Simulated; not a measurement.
Structure of liquid or glassy (it is in mid-quench) Si$_{20}$B$_{10}$N$_{30}$Hf (periodic cell): The frame is taken from the quench, at a set temperature of 2392 K (mean kinetic temperature of the ramp that ends there 2714 K), run with the CHGNet potential and a short-range wall. N atoms were pushed apart under 1.9 Å during the dynamics, to hinder bonds among them. The volume is set by the preparation, not predicted. It is a model cell: composition and starting density were chosen by hand, and all elements were melted together. Formal charges leave 24 electrons over. Levels lie close to the Fermi energy in this frame, and no moments were tried. The stretch lasted under a few ps.

```yaml
crystal:
  lattice:
    - [9.20574, 0.00000, 0.00000]
    - [0.00000, 9.20574, 0.00000]
    - [0.00000, 0.00000, 9.20574]
  atoms:
    - { symbol: Si, position: [0.66672, 0.44122, 0.12506] }
    - { symbol: Si, position: [0.05307, 0.83120, 0.58338] }
    - { symbol: Si, position: [0.41415, 0.73549, 0.26784] }
    - { symbol: Si, position: [0.70104, 0.54062, 0.57470] }
    - { symbol: Si, position: [0.60089, 0.03510, 0.46111] }
    - { symbol: Si, position: [0.42323, 0.36968, 0.98277] }
    - { symbol: Si, position: [0.43982, 0.28071, 0.31354] }
    - { symbol: Si, position: [0.96269, 0.10486, 0.96813] }
    - { symbol: Si, position: [0.84523, 0.69415, 0.80662] }
    - { symbol: Si, position: [0.24869, 0.07880, 0.74167] }
    - { symbol: Si, position: [0.84395, 0.82226, 0.37871] }
    - { symbol: Si, position: [0.89394, 0.51258, 0.31694] }
    - { symbol: Si, position: [0.80638, 0.94676, 0.04803] }
    - { symbol: Si, position: [0.14178, 0.33678, 0.38947] }
    - { symbol: Si, position: [0.43132, 0.67093, 0.03839] }
    - { symbol: Si, position: [0.39285, 0.77160, 0.78804] }
    - { symbol: Si, position: [0.50345, 0.12094, 0.71325] }
    - { symbol: Si, position: [0.96878, 0.20241, 0.57511] }
    - { symbol: Si, position: [0.04361, 0.45135, 0.08908] }
    - { symbol: Si, position: [0.37988, 0.57735, 0.56558] }
    - { symbol: B, position: [0.90455, 0.35318, 0.78193] }
    - { symbol: B, position: [0.18936, 0.72443, 0.26245] }
    - { symbol: B, position: [0.40891, 0.42553, 0.71261] }
    - { symbol: B, position: [0.26421, 0.04466, 0.29216] }
    - { symbol: B, position: [0.21279, 0.94393, 0.94098] }
    - { symbol: B, position: [0.56443, 0.93295, 0.93109] }
    - { symbol: B, position: [0.32917, 0.90186, 0.53499] }
    - { symbol: B, position: [0.22235, 0.50248, 0.84049] }
    - { symbol: B, position: [0.03032, 0.82383, 0.09839] }
    - { symbol: B, position: [0.71717, 0.29058, 0.41895] }
    - { symbol: N, position: [0.63275, 0.97907, 0.05769] }
    - { symbol: N, position: [0.38738, 0.99840, 0.62329] }
    - { symbol: N, position: [0.66899, 0.09544, 0.62133] }
    - { symbol: N, position: [0.94480, 0.82905, 0.73319] }
    - { symbol: N, position: [0.52615, 0.53519, 0.63039] }
    - { symbol: N, position: [0.10571, 0.03135, 0.59222] }
    - { symbol: N, position: [0.89516, 0.78217, 0.12918] }
    - { symbol: N, position: [0.36936, 0.42594, 0.40736] }
    - { symbol: N, position: [0.61787, 0.18116, 0.35574] }
    - { symbol: N, position: [0.83681, 0.18014, 0.47998] }
    - { symbol: N, position: [0.33020, 0.63777, 0.89857] }
    - { symbol: N, position: [0.82075, 0.52511, 0.72779] }
    - { symbol: N, position: [0.29259, 0.18759, 0.29624] }
    - { symbol: N, position: [0.54720, 0.56017, 0.98789] }
    - { symbol: N, position: [0.31122, 0.92705, 0.83691] }
    - { symbol: N, position: [0.74467, 0.44705, 0.41480] }
    - { symbol: N, position: [0.34165, 0.91772, 0.35059] }
    - { symbol: N, position: [0.34402, 0.74124, 0.52551] }
    - { symbol: N, position: [0.67396, 0.89151, 0.38510] }
    - { symbol: N, position: [0.44558, 0.29075, 0.79097] }
    - { symbol: N, position: [0.28581, 0.49004, 0.70420] }
    - { symbol: N, position: [0.08489, 0.94725, 0.02327] }
    - { symbol: N, position: [0.17344, 0.37235, 0.98211] }
    - { symbol: N, position: [0.58314, 0.80280, 0.82289] }
    - { symbol: N, position: [0.84586, 0.44637, 0.13809] }
    - { symbol: N, position: [0.07245, 0.45660, 0.27043] }
    - { symbol: N, position: [0.91043, 0.26244, 0.88372] }
    - { symbol: N, position: [0.13957, 0.71718, 0.13429] }
    - { symbol: N, position: [0.91877, 0.64733, 0.43306] }
    - { symbol: N, position: [0.53130, 0.31227, 0.09777] }
    - { symbol: Hf, position: [0.75239, 0.85752, 0.63794] }
```

These are PBE, scalar-relativistic without spin-orbit coupling (plane waves to 420 eV, PAW) values and carry that method's errors. Sampling: the zone centre alone; Fermi-Dirac width 0.1 eV; no spin polarisation. One k-point is coarse where levels lie close to the Fermi energy, as here: forces can move by some tenths of an eV/Å on a denser mesh.

### Question
What static pressure (without the ions' kinetic part) does the frame have on this sampling and cutoff?

### Answer
7.31 GPa

### Question
What forces act on the atoms?

### Answer

```tsv
atom	Fx	Fy	Fz
Si1	-2.86	1.80	-2.17
Si2	0.81	2.34	-1.71
Si3	-0.94	1.36	3.67
Si4	2.09	2.28	1.59
Si5	0.30	0.75	-1.07
Si6	-2.94	1.80	-5.09
Si7	4.34	2.38	-0.42
Si8	0.38	0.88	-0.19
Si9	0.65	-4.08	4.12
Si10	-4.39	0.84	-1.93
Si11	2.61	-1.90	-1.64
Si12	-0.40	-1.14	-0.42
Si13	-0.42	-2.33	0.74
Si14	3.73	-0.37	0.83
Si15	-1.28	4.07	2.82
Si16	2.71	-0.73	-2.07
Si17	2.42	-0.52	2.13
Si18	7.34	0.51	3.78
Si19	-0.72	0.84	-1.30
Si20	-5.30	-1.29	-6.86
B21	-1.24	4.24	-5.48
B22	2.74	-1.34	1.72
B23	7.96	-4.83	0.86
B24	3.46	-2.33	2.04
B25	-2.93	0.07	1.66
B26	2.15	-0.75	-1.02
B27	-0.71	-5.01	-6.48
B28	0.91	1.37	4.53
B29	3.69	-1.61	-0.17
B30	3.07	-4.47	0.31
N31	-2.57	-0.50	-1.74
N32	3.04	4.41	-0.16
N33	-2.31	-1.90	3.21
N34	1.16	-0.50	0.43
N35	4.50	-3.96	3.82
N36	-0.69	1.23	1.04
N37	-5.92	3.09	1.59
N38	-1.61	0.23	0.89
N39	-4.36	4.86	-1.15
N40	-4.75	2.27	-5.69
N41	-6.40	-1.54	-2.69
N42	1.71	-4.15	0.37
N43	-5.14	-1.34	-0.86
N44	5.45	-7.06	1.25
N45	-1.85	-0.84	2.82
N46	-1.67	-2.14	0.24
N47	-1.37	2.81	-1.51
N48	-0.25	3.68	3.10
N49	0.38	-2.04	0.74
N50	0.51	1.16	0.68
N51	-6.91	1.04	-2.86
N52	2.75	2.67	-1.66
N53	3.75	2.52	-2.88
N54	-1.78	2.98	0.41
N55	1.08	0.79	-0.07
N56	-0.01	-0.95	1.13
N57	0.29	-4.00	3.84
N58	-1.63	-0.06	-2.12
N59	-0.67	3.69	-0.78
N60	2.50	-3.16	6.86
Hf61	-4.45	3.87	-1.01
```
(forces in eV/Å)
